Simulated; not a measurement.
TlBr under load (space group P4/mmm), r2SCAN+D4 with spin-orbit coupling, rigid bands. Condition of this run: uniaxial stress zz = 2 GPa (compression positive) (the target of the relaxation). Band gap 1.54 eV, N_c = 4.66e18 cm⁻³ and N_v = 1.49e19 cm⁻³ at 300 K, conductivity masses along x (a = (4.07, 0.00, 0.00) Å; b = (0.00, 4.07, 0.00) Å; c = (0.00, 0.00, 3.82) Å) of 0.344 mₑ (electrons) and 0.399 mₑ (holes). Take k_BT = 0.02585 eV.

Q: A film of it is 3 nm thick, with its normal along the direction named. Estimate the confinement energies in an infinite well.

A: ħ²π²/(2m t²) = 0.376 eV·nm²/(m/mₑ × t²) gives 121 meV for electrons and 105 meV for holes, so the gap would widen to about 1.77 eV. Finite barriers and nonparabolic bands lower this, and with several valleys or bands the heaviest mass along the normal sets the lowest level, not this average.

Q: What thermal injection velocity √(2k_BT/πm) limits a ballistic channel along the direction named?

A: 9.17e6 cm/s for electrons and 8.52e6 cm/s for holes, a ratio of √(m_h/m_e) = 1.08, for dilute carriers.

Q: Find the intrinsic carrier density and the intrinsic Fermi level.

A: n_i = √(N_c N_v) exp(−E_g/2k_BT) = 8.33e18 × exp(−29.78) = 9.7e5 cm⁻³. The level lies (k_BT/2) ln(N_v/N_c) = 15 meV from mid-gap (positive towards the conduction band). Each 0.1 eV added to the gap lowers n_i by a factor of 6.9.

Rigid bands with the computed gap; masses take one relaxation time for all states. Geometry: cell and atoms relaxed with r2SCAN+D4.
